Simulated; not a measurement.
Surface energy of the (111) surface of alpha gallium in its 1x1 cell, outermost plane spacing 0.49 Å in the ideal cut, worked from total energies, which count from the potentials' own zero.

These are PBE (plane waves to 420 eV, PAW) values and carry that method's errors.

Model: 16-atom slab, 10.4 Å thick at the start (thin: gaps and levels are the slab's own), 9x6x1 mesh, Fermi-Dirac 0.1 eV, dipole correction, all atoms relaxed; held to the start's symmetry, so lower structures may exist; no spin, no spin-orbit, no U.

```tsv
quantity	value
slab, Ga16	-60526.2904 eV
bulk cell, Ga4, on the slab's in-plane mesh	-15132.0781 eV
area of one face	27.180 Å²
```

Problem. What surface energy follows, as the mean over the slab's two faces?

Solution. the slab holds N = 4 bulk cells, so E(slab) − N·E(bulk) = 2.022 eV. Divided by 2A = 54.36 Å² this is 37.2 meV/Å², and with 1 eV/Å² = 16.02 J/m², γ = 0.60 J/m².
